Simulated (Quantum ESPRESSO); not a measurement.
## A short convergence ladder for SnSe (P4/nmm, 4 atoms in the cell)

```xyz
4
Lattice="4.2982 0.0000 0.0000 0.0000 4.2982 0.0000 0.0000 0.0000 11.0237" Properties=species:S:1:pos:R:3 pbc="T T T"
Sn     2.1491     0.0000     4.1033
Sn     0.0000     2.1491     6.9203
Se     2.1491     0.0000     6.7910
Se     0.0000     2.1491     4.2326
```

Base method: LDA (PZ), GBRV 1.5 ultrasoft (LDA) pseudopotentials (plane waves; Quantum ESPRESSO 7.5).

Base settings: ecutwfc = 40 Ry; ecutrho = 200 Ry; occupations = smearing; smearing = fd; degauss = 0.0036749 Ry; potentials = {Sn: sn_lda_v1.4.uspp.F.UPF, Se: se_lda_v1.uspp.F.UPF}; K_POINTS = automatic 3 3 1 0 0 0; conv_thr = 1e-11 Ry.

Core times come from one kind of shared machine, to one figure; runs under 30 s give none.

**Zone-centre phonons against the cutoff**

In this ladder: occupations = fixed; smearing = default; degauss = default; nbnd = 22; ph.x.tr2_ph = 1e-14; ph.x.fildyn = dyn.G; ph.x.epsil = true; dynmat.x.fildyn = dyn.G; dynmat.x.asr = simple. Moved along: ecutrho.

The mesh stays at the base's, so the ladder's end is converged at best in this setting alone.

Frequencies are those of the unrelaxed cell, without the LO-TO term of polar crystals. Negative values stand for imaginary frequencies: at these settings the cell is unstable against that mode, not at a minimum.

Only quantities that move along the ladder and can be compared are tabulated; the gap is left out on so coarse a mesh.

| ecutwfc | lowest optical frequency (cm⁻¹) | largest Born charge (mean of the diagonal) (e) | core time / last (rough) |
|---|---|---|---|
| 20 Ry | -6.9 | 2.279 | 0.2 |
| 28 Ry | -21.6 | 2.713 | 0.5 |
| 34 Ry | -22.1 | 3.269 | 0.7 |
| 40 Ry | -22.1 | 3.362 | 1 |

Coarsest ecutwfc that holds the lowest optical frequency within 10 cm⁻¹ of the last step, with all finer ones: 28 Ry; the step before is off by 15 cm⁻¹.

Coarsest ecutwfc that holds the largest Born charge (mean of the diagonal) within 0.05 e: not settled: the last two steps still differ by 0.093 e, over half the tolerance, so the ladder does not show it.

On the base run: this tetragonal cell of double layers is not the ordinary orthorhombic (Pnma) phase of SnSe. It comes from a database of computed structures (which also holds hypothetical and non-ambient phases and stackings), without a prior relaxation at this level. Its lattice was rescaled by up to half a per cent.
